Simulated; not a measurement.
# HoAg2 (I4/mmm, No. 139)

Level of theory: LDA (plane waves, PAW).

Run with plane-wave cutoff 520 eV, 22×22×22 k mesh, Fermi–Dirac smearing 0.05 eV, spin-polarised with parallel moments, scalar-relativistic PAW data made under PBE.

Cell (relaxed at this level):

```yaml
crystal:
  lattice:
    - [-1.79951, 1.79951, 4.57686]
    - [1.79951, -1.79951, 4.57686]
    - [1.79951, 1.79951, -4.57686]
  atoms:
    - { symbol: Ag, position: [0.32574, 0.32574, 0.00000] }
    - { symbol: Ag, position: [0.67426, 0.67426, 0.00000] }
    - { symbol: Ho, position: [0.00000, 0.00000, 0.00000] }
```

For HoAg2 (I4/mmm, No. 139), the band gap comes out as zero (no gap) and the bulk modulus is 87.7 GPa.

Note: the magnetic order was assumed, not searched for or taken from measurement; the 4f shell is treated without U or exact exchange, so its levels and filling can be wrong; the bulk modulus is −V dP/dV from two relaxed cells at ±2 % in volume.

The run started spin-polarised and ended ferromagnetic, with 3.58 μB per cell (one Ho atom).

Spin–orbit coupling is not included.

The computed numbers hold no vibrational or temperature effects.

The program is a code for electronic structure.
